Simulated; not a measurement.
Starting structure for Cu on the 1x1 (10-10) surface of wurtzite AlN (cut with top plane Al + N), one in a 1x1 cell, started at the site 'top Al'.

Host crystal: wurtzite AlN, with a band gap (PBE, scalar-relativistic without spin-orbit coupling).

```xyz
17
Lattice="3.1303 0.0000 0.0000 0.0000 5.0182 0.0000 0.0000 0.0000 28.5000" Properties=species:S:1:pos:R:3 pbc="T T T"
Al     1.5651     5.1306     9.9986
N      1.5651     1.8725     9.7801
Al     0.0000     2.4583    10.5517
N      0.0000     4.3731    10.6282
Al     0.0000     5.0106    12.4874
N      0.0000     1.8946    12.4474
Al     1.5651     2.4809    13.3250
N      1.5651     4.3993    13.3470
Al     1.5651     4.9900    15.1750
N      1.5651     1.8903    15.1530
Al     0.0000     2.5016    16.0126
N      0.0000     4.4037    16.0526
Al     0.0000     4.9673    17.9483
N      0.0000     1.8640    17.8718
Al     1.5651     2.6215    18.5014
N      1.5651     4.3816    18.7199
Cu     1.5651     2.6215    21.0999
```

Computed with PBE (plane waves to 420 eV, PAW).

Model: 17-atom slab, 8.9 Å thick at the start under the adsorbate (thin: gaps and levels are the slab's own), 6x4x1 mesh, Fermi-Dirac 0.01 eV, dipole correction, 8 atoms held, the rest relaxed; held to the start's symmetry, so lower structures may exist; spin-polarised, no spin-orbit, no U, no dispersion correction. Held atoms (counted from 1): 1, 2, 3, 4, 5, 6, 7, 8.

Which atoms move most when this structure relaxes, how far, and what energy is gained?

the energy falls by 0.59 eV. The run ends with a moment of 0.0 μB a cell. At the end it is bonded to Al + N. In PBE it is, or lies within 0.03 eV of, the lowest of the starts that converged. Moves over a fifth of the largest (Å, atoms counted from 1):

| atom | Δx | Δy | Δz |
|---|---|---|---|
| Cu17 | 0.00 | 1.28 | -0.48 |

Path of the relaxation:

```json
[
 {"step": "1", "E − E_final (eV)": "0.588"},
 {"step": "2", "E − E_final (eV)": "0.489"},
 {"step": "4", "E − E_final (eV)": "0.292"},
 {"step": "5", "E − E_final (eV)": "0.176"},
 {"step": "6", "E − E_final (eV)": "0.083"},
 {"step": "7", "E − E_final (eV)": "0.030"},
 {"step": "9", "E − E_final (eV)": "0.000"},
 {"step": "10", "E − E_final (eV)": "0.000"}
]
```
